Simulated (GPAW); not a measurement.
GPAW is run on ZrO2 (P4_2/nmc, 6 atoms in the cell), and the run fails. The aim is a self-consistent single point with DFT LDA (Perdew-Wang 92), plane waves, GPAW PAW datasets LDA (gpaw-data 1.0.1).

Cell that was meant: a = 3.5667 Å, b = 3.5667 Å, c = 5.1766 Å, α = 90.00°, β = 90.00°, γ = 90.00°.

Part of the input:

```python
                                [0.500000, 0.500000, 0.500000],
                                [0.000000, 0.500000, 0.301770],
                                [0.000000, 0.500000, 0.801770],
                                [0.500000, 0.000000, 0.198230]],
              pbc=True)

calc = GPAW(mode={'name': 'pw', 'ecut': 950},
```

The program printed (abridged):

```
Traceback (most recent call last):
   [... frames left out ...]
ValueError: Array "positions" has wrong length: 5 != 6.
```

Q: From the messages shown, name the fault and mend the input.

A: The fault is a list of positions that is shorter than the list of atoms (one oxygen position left out); here the program stops on it instead of giving results. To fix it, add the missing oxygen position; dropping an atom symbol instead would change the compound. The program stopped before any SCF iteration.

The sound input it was made from differs as follows (other fixes are possible):
```diff
-                                [0.500000, 0.000000, 0.198230]],
+                                [0.500000, 0.000000, 0.198230],
+                                [0.500000, 0.000000, 0.698230]],
```

With that input, the run converged in 33 iterations: free energy E − TS (from the program's reference atoms) -61.9444 eV; top of the valence band (on the code's own zero) 7.16 eV; gap on the k-point mesh 4.06 eV; largest force (vector length) 0.029 eV/Å (DFT LDA (Perdew-Wang 92), plane waves, GPAW PAW datasets LDA (gpaw-data 1.0.1)).

On the sound input: the starting cell comes from a database of computed structures (which also holds hypothetical and non-ambient phases and stackings), without a prior relaxation at this level. Its lattice was rescaled by a random factor within 2.5 % of one.
